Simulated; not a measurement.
Here is the system:

```
CELL_PARAMETERS angstrom
      0.02102     2.73622     2.73622
      2.73622     0.02102     2.73622
      2.73622     2.73622     0.02102
ATOMIC_POSITIONS crystal
  Al 0.00060 0.00060 0.00060
  P  0.24940 0.24940 0.24940
```

Method: PBE with spin-orbit coupling, rigid bands (plane waves, PAW). Condition of this run: biaxial stress in (111) of 1.4 GPa (compression positive) (the target of the relaxation). Geometry: cell and atoms relaxed with PBEsol, then loaded as said.

**Question.** What conductivity effective mass do dilute electrons have at 300 K, taken from the conductivity averaged over all directions?

**Answer.** 0.34 mₑ.

**Question.** What conductivity effective mass do dilute holes have at 300 K, again from the conductivity averaged over all directions?

**Answer.** 0.65 mₑ. This is an average: under this load the holes' mass differs between the (111) plane and its normal.

**Question.** And the band gap?

**Answer.** 1.52 eV at this level; semilocal functionals usually fall short of the measured gap.

Rigid bands, one relaxation time for all states, no polarons. Geometry: cell and atoms relaxed with PBEsol.
